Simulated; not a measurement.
Substrate model: C(100) 2x1 dimer surface, 2 rows of 3 dimers, 6 layers, bottom layer H-capped and fixed; cell 10.1 x 7.5 Å; F adsorbed with H on the dimer's other atom; about 4 Å thick over the host's atoms, 24 atoms held. Level of theory: PBE-D3(BJ) (plane waves to 420 eV, PAW). k mesh 1 x 2 x 1. The slab states were run without spin polarisation. Results hold for this slab, coverage and mesh. All energies are electronic energies at 0 K, without vibrations. Each state was relaxed from one prepared geometry.

End state of this step: two adsorbed atoms pair up and leave as HF (intradimer). Atoms near the product:

```
atom   x (Å)  y (Å)  z (Å)
-----  -----  -----  -----
C(3)   3.059  1.887  5.585
C(5)   4.400  1.887  4.721
C(15)  2.573  3.144  6.273
C(17)  3.059  4.401  5.585
C(19)  4.400  4.401  4.721
C(42)  6.221  0.629  6.274
C(43)  7.609  0.630  6.280
C(44)  5.742  1.887  5.580
C(56)  6.205  3.144  6.306
C(57)  7.602  3.144  6.245
C(58)  5.742  4.401  5.580
C(70)  6.221  5.659  6.274
C(71)  7.609  5.658  6.280
F(84)  4.633  3.150  8.625
H(85)  5.375  3.148  8.024
```

Question: What energy does it take to move HF into the gas, one a cell, with the surface relaxed behind it, and what are its closest contacts before it leaves?

Answer: 0.22 eV. Its closest contacts to the rest of the cell: H(85)...C(56) 1.91 Å, H(85)...C(58) 2.77 Å, H(85)...C(44) 2.78 Å.
